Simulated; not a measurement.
# A computed series for AlN: response to strain

Base system: AlN in the wurtzite structure (space group P6_3mc, No. 186; a = 3.130 Å, c = 5.018 Å). Axes: x lies along a and z along c of the hexagonal cell.

Strains are applied to the cell and any free atomic positions relax.

Level of theory: PBE (plane waves to 420 eV, PAW, no SOC).

Candidates:
(a) tensor shear ε_xz = +0.33 %
(b) tensor shear ε_xz = +1.00 %
(c) tensor shear ε_xz = +1.67 %

Notes on the quantities. energy relative to the base: free energy F.

Problem. Order them by energy relative to the base, lowest first.

Solution. (a) tensor shear ε_xz = +0.33 % (+0.2 meV/atom), (b) tensor shear ε_xz = +1.00 % (+1.5 meV/atom), (c) tensor shear ε_xz = +1.67 % (+4.1 meV/atom)

Stability against distortions was not tested.

The program is an electronic-structure code.
